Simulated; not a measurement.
# Lu, response to strain

Take Lu in the hcp (Mg type) structure (space group P6_3/mmc, No. 194; relaxed with 0.1 eV smearing) as the base.

```
CELL_PARAMETERS angstrom
      3.50616     0.00000     0.00000
     -1.75308     3.03643     0.00000
      0.00000     0.00000     5.48202
ATOMIC_POSITIONS crystal
  Lu 0.66667 0.33333 0.75000
  Lu 0.33333 0.66667 0.25000
```

Cartesian axes are those of the cell as printed.

Strains are applied to the cell and any free atomic positions relax.

All numbers come from PBE (plane waves to 420 eV, PAW, scalar-relativistic without spin-orbit coupling).

Notes on the quantities. energy relative to the base: free energy F; pressure: mean of the normal stresses, compression positive.

| case | energy relative to the base | shortest interatomic distance | pressure |
|---|---|---|---|
| base | 0 meV/atom | 3.407 Å | 0.0 GPa |
| uniaxial strain ε_zz = −3.00 % | +7.9 meV/atom | 3.342 Å | (withheld) |
| uniaxial strain ε_zz = −2.50 % | (withheld) | 3.353 Å | 1.2 GPa |
| uniaxial strain ε_zz = −2.00 % | +3.5 meV/atom | 3.364 Å | 0.9 GPa |
| uniaxial strain ε_zz = −0.50 % | +0.2 meV/atom | 3.396 Å | 0.2 GPa |
| uniaxial strain ε_zz = +0.50 % | +0.2 meV/atom | 3.419 Å | -0.2 GPa |
| uniaxial strain ε_zz = +1.00 % | +0.8 meV/atom | 3.430 Å | -0.4 GPa |
| uniaxial strain ε_zz = +1.50 % | +1.8 meV/atom | 3.441 Å | -0.6 GPa |
| uniaxial strain ε_zz = +2.00 % | +3.2 meV/atom | 3.452 Å | -0.8 GPa |
| uniaxial strain ε_zz = +2.50 % | +4.9 meV/atom | 3.463 Å | -1.0 GPa |

Q: What belongs in the blanks?

A: 
- uniaxial strain ε_zz = −3.00 %, pressure: 1.5 GPa
- uniaxial strain ε_zz = −2.50 %, energy relative to the base: +5.4 meV/atom

No phonon test of stability was made.

The program is a first-principles code.
